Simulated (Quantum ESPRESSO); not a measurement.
Quantum ESPRESSO run on Na₂Se (Fm-3m, 3 atoms in the cell): self-consistent single point.

Level of theory: PBEsol, GBRV 1.5 ultrasoft (PBESOL) pseudopotentials (plane waves; Quantum ESPRESSO).

```xyz
3
Lattice="0.0000 3.4045 3.4045 3.4045 0.0000 3.4045 3.4045 3.4045 0.0000" Properties=species:S:1:pos:R:3 pbc="T T T"
Na     1.7023     1.7023     1.7023
Na     5.1067     5.1067     5.1067
Se     0.0000     0.0000     0.0000
```

Reference input (self-consistent single point, DFT, PBEsol, plane waves, GBRV 1.5 ultrasoft (PBESOL) pseudopotentials): ecutwfc = 40 Ry; ecutrho = 200 Ry; occupations = smearing; smearing = marzari-vanderbilt; degauss = 0.0073499 Ry; potentials = {Na: na_pbesol_v1.5.uspp.F.UPF, Se: se_pbesol_v1.uspp.F.UPF}; K_POINTS = automatic 8 8 8 0 0 0; conv_thr = 1e-09 Ry; mixing_beta = 0.3. This run's input differs from it in these lines:

```diff
@@ -12,4 +12,4 @@
  ntyp = 2,
- ecutwfc = 40,
- ecutrho = 200,
+ ecutwfc = 32,
+ ecutrho = 160,
  occupations = 'smearing',
```

Log, with long lists cut:

```
     Self-consistent Calculation

     iteration #  1     ecut=    32.00 Ry     beta= 0.30

     Threshold (ethr) on eigenvalues was too large:
     Diagonalizing with lowered threshold

     total energy              =    -233.84768540 Ry
     estimated scf accuracy    <       0.13228179 Ry

     iteration #  2     ecut=    32.00 Ry     beta= 0.30

     total energy              =    -233.85359456 Ry
     estimated scf accuracy    <       0.01966525 Ry

     iteration #  3     ecut=    32.00 Ry     beta= 0.30

     total energy              =    -233.85595594 Ry
     estimated scf accuracy    <       0.00290365 Ry

   [... 5 blocks of this kind left out ...]

     iteration #  9     ecut=    32.00 Ry     beta= 0.30

     total energy              =    -233.85610886 Ry
     estimated scf accuracy    <          4.7E-09 Ry

     iteration # 10     ecut=    32.00 Ry     beta= 0.30
     End of self-consistent calculation

     the Fermi energy is     2.2473 ev

!    total energy              =    -233.85610890 Ry
     estimated scf accuracy    <          4.3E-10 Ry
     smearing contrib. (-TS)   =       0.00000000 Ry
     internal energy E=F+TS    =    -233.85610890 Ry

     convergence has been achieved in  10 iterations

     Forces acting on atoms (cartesian axes, Ry/au):

     atom    1 type  1   force =     0.00000000    0.00000000    0.00000000
   [... zero for the other atoms too ...]

     Total force =     0.000000     Total SCF correction =     0.000000

          total   stress  (Ry/bohr**3)                   (kbar)     P=      -19.91
  -0.00013534   0.00000000   0.00000000          -19.91        0.00        0.00
   0.00000000  -0.00013534   0.00000000            0.00      -19.91        0.00
   0.00000000   0.00000000  -0.00013534            0.00        0.00      -19.91

   JOB DONE.
```

The run converged in 10 iterations. Against the reference run the free energy rises by 23.8 meV/atom, the pressure goes from -0.32 to -1.99 GPa and the gap on the mesh moves little (1.952 to 1.953 eV).

The starting cell comes from a database of published, mostly measured structures (it also holds non-ambient and calculated ones), without a prior relaxation at this level.
